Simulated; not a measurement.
## Several settings converged on a (100) slab of HfB2 (cut from a parent of space group no. 191; 9 atoms in the cell)

```
CELL_PARAMETERS angstrom
      3.14942     0.00000     0.00000
      0.00000     3.49044     0.00000
      0.00000     0.00000    21.27328
ATOMIC_POSITIONS crystal
  Hf 0.25000 0.00000 0.37179
  B  0.75000 0.50000 0.32905
  B  0.75000 0.50000 0.41452
  Hf 0.75000 0.00000 0.50000
  B  0.25000 0.50000 0.45726
  B  0.25000 0.50000 0.54274
  Hf 0.25000 0.00000 0.62821
  B  0.75000 0.50000 0.58548
  B  0.75000 0.50000 0.67095
```

Base method: PBE (plane waves, PAW).

Base settings: basis.ecutwfc = 420 eV; kpoints.mp_grid.grid = 10 9 1; hamiltonian.xc = pbe; hamiltonian.pseudopotentials = {kind: paw} (the program's default PAW files); scf.occupations.method = gaussian; scf.occupations.width = 0.1 eV.

The count of work is k-points × plane waves × bands × iterations; it is no time. Core times come from one kind of shared machine, to one figure; runs under 30 s give none.

**The vacuum**

The mesh stays at the base's, so the ladder's end is converged at best in this setting alone.

Only quantities that move along the ladder and can be compared are tabulated.

```tsv
vacuum between outermost atoms (Å)	free energy less the last step's (meV/atom)	largest difference of a force vector from the last step's (eV/Å)	count of work / last
3.0	-16.76	0.522	0.24
4.0	-5.60	0.108	0.30
5.0	-1.78	0.015	0.33
6.0	-0.58	0.006	0.36
7.0	-0.17	0.002	0.38
8.0	-0.05	0.001	0.41
10.0	-0.01	0.000	0.46
12.0	0.00	0.000	0.52
14.0	-0.01	0.000	0.57
17.0	-0.01	0.000	0.65
20.0	0.00	0.000	0.73
25.0	0.00	0.000	0.87
30.0	0.00	0.000	1.0
```

Smallest vacuum between outermost atoms (Å) that holds the forces within 0.02 eV/Å of the last step, with all finer ones: 5.0, at 0.33 of the last step's count of work; the step before is off by 0.11 eV/Å.

Smallest vacuum between outermost atoms (Å) that holds the free energy within 2 meV/atom of the last step, with all finer ones: 5.0, at 0.33 of the last step's count of work; the step before is off by 5.6 meV/atom.

**The depth of the slab**

On the (100) slab of HfB2 (cut from a parent of space group no. 191; 3 atoms in the cell), and deeper slabs.

Surface energy = (E_slab − N e_bulk)/2A, with e_bulk from the bulk crystal on its finest mesh (610 k-points); errors per atom of slab and bulk, whose meshes differ, grow with N.

The mesh stays at the base's, so the ladder's end is converged at best in this setting alone.

Only quantities that move along the ladder and can be compared are tabulated.

| atoms | unrelaxed surface energy (J/m²) | count of work / last | core time / last (rough) |
|---|---|---|---|
| 3 | 4.344 | 0.036 | – |
| 6 | 4.568 | 0.081 | – |
| 9 | 4.473 | 0.16 | – |
| 12 | 4.456 | 0.24 | – |
| 15 | 4.453 | 0.33 | 0.2 |
| 18 | 4.447 | 0.44 | 0.3 |
| 21 | 4.431 | 0.56 | 0.5 |
| 27 | 4.431 | 0.84 | 0.8 |
| 30 | 4.427 | 1.0 | 1 |

Smallest size that holds the unrelaxed surface energy within 0.1 J/m² of the last step, with all finer ones: 9, at 0.16 of the last step's count of work; the step before is off by 0.14 J/m².

On the base run: the starting cell has typed, rounded lattice constants, without a prior relaxation at this level. The slab is cut from that crystal, and its faces are unrelaxed. Its lattice was rescaled by up to half a per cent. Spin polarisation is off, though cut faces can carry moments; the slab shows no gap. In the base run, forces exceed 1 eV/Å.

Keys are those of the program.
